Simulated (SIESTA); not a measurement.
SIESTA run on Be (P-3m1, 2 atoms in the cell): self-consistent single point.

Computed with GGA PBE, numerical atomic orbitals DZP, PseudoDojo PBE standard norm-conserving potentials (rewritten from UPF to PSML) in SIESTA.

The change in words: lattice scaled by 0.98; kgrid.MonkhorstPack: 14 14 8 → 10 10 6; ElectronicTemperature: 1160.45 K → 580.23 K. Reference geometry:
```xyz
2
Lattice="1.1393 -1.9733 0.0000 1.1393 1.9733 0.0000 0.0000 0.0000 3.5621" Properties=species:S:1:pos:R:3 pbc="T T T"
Be     1.1393     0.6578     0.9405
Be     1.1393    -0.6578     2.6716
```

Reference input (self-consistent single point, DFT, GGA PBE, numerical atomic orbitals DZP, PseudoDojo PBE standard norm-conserving potentials (rewritten from UPF to PSML)): XC.functional = GGA; XC.authors = PBE; potentials = PseudoDojo PBE standard; PAO.BasisSize = DZP; PAO.EnergyShift = 0.005 Ry; MeshCutoff = 300 Ry; kgrid.MonkhorstPack = 14 14 8; OccupationFunction = FD; ElectronicTemperature = 1160.45 K; PAO.Polarization.NonPerturbative = true; MaxSCFIterations = 150; SCF.Mixer.Method = Pulay. This run's input differs from it in these lines:

```diff
@@ -11,5 +11,5 @@
 %block LatticeVectors
-     2.152917731   -3.728962547    0.000000000
-     2.152917731    3.728962547    0.000000000
-     0.000000000    0.000000000    6.731393429
+     2.109860321   -3.654382615    0.000000000
+     2.109860321    3.654382615    0.000000000
+     0.000000000    0.000000000    6.596765560
 %endblock LatticeVectors
@@ -17,4 +17,4 @@
 %block AtomicCoordinatesAndAtomicSpecies
-     2.152917731    1.242990002    1.777336927  1
-     2.152917731   -1.242990002    5.048545071  1
+     2.109860321    1.218129975    1.741790188  1
+     2.109860321   -1.218129975    4.947574170  1
 %endblock AtomicCoordinatesAndAtomicSpecies
@@ -28,8 +28,8 @@
 %block kgrid.MonkhorstPack
-   14   0   0  0.0
-    0  14   0  0.0
-    0   0   8  0.0
+   10   0   0  0.0
+    0  10   0  0.0
+    0   0   6  0.0
 %endblock kgrid.MonkhorstPack
 OccupationFunction           FD
-ElectronicTemperature        1160.45 K
+ElectronicTemperature        580.23 K
```

Output, abridged:

```
        iscf     Eharris(eV)        E_KS(eV)     FreeEng(eV)     dDmax    Ef(eV) dHmax(eV)
   scf:    1     -721.731829     -758.778114     -758.779565  0.879183-16.538985  0.322428
   scf:    2     -758.790387     -758.784538     -758.786051  0.017188-16.530666  0.251633
   scf:    3     -758.791971     -758.789271     -758.790907  0.026701-16.514402  0.093520
   scf:    4     -758.789246     -758.789260     -758.790953  0.002375-16.509448  0.000635
   scf:    5     -758.789260     -758.789260     -758.790953  0.000049-16.509507  0.000202
   scf:    6     -758.789259     -758.789259     -758.790953  0.000133-16.509635  0.000012
   scf:    7     -758.789259     -758.789259     -758.790953  0.000006-16.509641  0.000003
SCF Convergence by DM+H criterion
max |DM_out - DM_in|         :     0.0000057582
max |H_out - H_in|      (eV) :     0.0000027543
SCF cycle converged after 7 iterations

Using DM_out to compute the final energy and forces

siesta: E_KS(eV) =             -758.7893

siesta: E_KS - E_eggbox =      -758.7893

siesta: Atomic forces (eV/Ang):
     1    0.000000    0.000056   -0.537635
     2   -0.000000   -0.000039    0.529596
   Tot    0.000000    0.000017   -0.008039
   Max    0.537635
   Res    0.308092    sqrt( Sum f_i^2 / 3N )
   Max    0.537635    constrained

Stress tensor Voigt[x,y,z,yz,xz,xy] (kbar):      -92.71      -94.72      -81.05        0.00        0.00       -0.00
(Free)E + p*V (eV/cell)     -757.9489
Target enthalpy (eV/cell)     -758.7910

siesta: Program's energy decomposition (eV):
siesta: FreeEng =      -758.790953

   [... lines left out ...]
siesta: Cell volume =         15.074127 Ang**3
siesta:          89.49374700         57.41999436  kBar
   [... lines left out ...]

mulliken: Atomic and Orbital Populations:

Species: Be
Atom  Qatom  Qorb
               1s      2s      2s      2py     2pz     2px
   1  4.000   2.015   0.260  -0.110   0.607   0.619   0.608
   2  4.000   2.015   0.261  -0.110   0.607   0.619   0.608

mulliken: Qtot =        8.000

Mulliken Atomic Populations:
Atom #   charge [q] valence [e]  Species
     1    -0.000027    4.000027  Be
     2     0.000027    3.999973  Be
 Total     0.000000
```

The run converged in 7 iterations. Against the reference run the free energy goes up by 21.2 meV/atom, the pressure goes from -0.40 to 8.95 GPa and the largest force goes from 0.485 to 0.538 eV/Å.

The starting cell has typed, rounded lattice constants, without a prior relaxation at this level. Its lattice was rescaled by up to half a per cent. One atom was moved a little off its site on purpose. For this run, on top of that: lattice scaled by 0.98. Values carry the incompleteness of an atom-centred basis. With a pressure of about 9 GPa the cell is away from its equilibrium volume at this level.
